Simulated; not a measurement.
Start of a relaxation of PtS2 on CaF2-ML (PtS2 octahedral (1T); CaF2-ML a predicted or substrate-bound sheet, here free; layers strained to one cell):

```yaml
crystal:
  lattice:
    - [3.59184, 0.00000, 0.00000]
    - [-1.79592, 3.11062, 0.00000]
    - [0.00000, 0.00000, 25.46000]
  atoms:
    - { symbol: F, position: [0.66667, 0.33333, 0.35350] }
    - { symbol: Ca, position: [0.00000, 0.00000, 0.39081] }
    - { symbol: F, position: [0.33333, 0.66667, 0.42812] }
    - { symbol: S, position: [0.66667, 0.33333, 0.54988] }
    - { symbol: Pt, position: [0.33333, 0.66667, 0.59819] }
    - { symbol: S, position: [0.00000, 0.00000, 0.64650] }
```

Method: PBE+D3(BJ) (plane waves to 420 eV, PAW). Scalar-relativistic, without spin–orbit coupling. Its k-point mesh 9×9×1, Fermi–Dirac width 0.01 eV. A dipole correction is on.

Held fixed: the whole cell; free forces relaxed under 0.012 eV/Å.

Problem. What does it relax into, and how much energy is released?

Solution. The energy falls by 0.031 eV, and the end has space group P3m1, which the start had and the run cannot lower; the largest move of an atom within the cell is 0.251 Å (S6).

```yaml
crystal:
  lattice:
    - [3.59184, 0.00000, 0.00000]
    - [-1.79592, 3.11062, 0.00000]
    - [0.00000, 0.00000, 25.46000]
  atoms:
    - { symbol: F, position: [0.66667, 0.33333, 0.36234] }
    - { symbol: Ca, position: [0.00000, 0.00000, 0.40016] }
    - { symbol: F, position: [0.33333, 0.66667, 0.43743] }
    - { symbol: S, position: [0.66667, 0.33333, 0.54150] }
    - { symbol: Pt, position: [0.33333, 0.66667, 0.58896] }
    - { symbol: S, position: [0.00000, 0.00000, 0.63663] }
```
